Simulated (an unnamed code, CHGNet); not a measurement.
For Na₃Bi (P6₃/mmc, No. 194), the machine-learned potential CHGNet 0.3.0 (trained on PBE and PBE+U data) gives:

| Item | Value |
|---|---|
| equilibrium lattice constant a | 5.499 Å |
| lattice parameter c | 9.974 Å |
| enthalpy of formation | -0.373 eV/atom |

**Question.** What does LDA in the unnamed code (plane waves, PAW) give for the same quantities?

**Answer.** 
- lattice constant a: 5.306 Å (decreases by 3.5 %)
- lattice parameter c: 9.437 Å (falls by 5.4 %)
- formation enthalpy: -0.421 eV/atom (moves by -0.048 eV/atom)

Changes are worked out from the printed values.

Unless a cell is named, each level is at its own relaxed cell (CHGNet 0.3.0 32.65, LDA 28.76 Å³/atom).

Levels without +SOC leave out spin–orbit coupling, which shifts energies and cells of such heavy elements.

The unnamed code's density-functional and Hartree–Fock values are scalar-relativistic unless marked +SOC, with PAW data made under PBE.

The unnamed code is a first-principles code.
